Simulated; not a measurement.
A structure of ZrSe2 on ZrSe2 on ZrSe2 on ZrSe2 (ZrSe2 octahedral (1T); facing atoms over hollows or bridges) off equilibrium:

```
CELL_PARAMETERS angstrom
      3.75505     0.00000     0.00000
     -1.87752     3.25197     0.00000
      0.00000     0.00000    39.94000
ATOMIC_POSITIONS crystal
  Se 0.66667 0.33333 0.22534
  Zr 0.00000 0.00000 0.26490
  Se 0.33333 0.66667 0.30446
  Se 0.00000 0.00000 0.38207
  Zr 0.66667 0.33333 0.42163
  Se 0.33333 0.66667 0.46119
  Se 0.66667 0.33333 0.53881
  Zr 0.00000 0.00000 0.57837
  Se 0.33333 0.66667 0.61793
  Se 0.00000 0.00000 0.69554
  Zr 0.66667 0.33333 0.73510
  Se 0.33333 0.66667 0.77466
```

These are PBE+D3(BJ) (plane waves to 420 eV, PAW) values and carry that method's errors. No spin–orbit coupling. Its k-point mesh 9×9×1, Fermi–Dirac width 0.01 eV. A dipole correction is on.

### Question
What forces act on the atoms (eV/Å, in the order given)?

### Answer
```csv
atom,Fx,Fy,Fz
Se1,0.000,0.000,-0.126
Zr2,0.000,0.000,0.030
Se3,0.000,0.000,0.159
Se4,0.000,0.000,-0.137
Zr5,0.000,0.000,-0.013
Se6,0.000,0.000,0.155
Se7,0.000,0.000,-0.140
Zr8,0.000,0.000,-0.017
Se9,0.000,0.000,0.153
Se10,0.000,0.000,-0.152
Zr11,0.000,0.000,-0.045
Se12,0.000,0.000,0.134
```
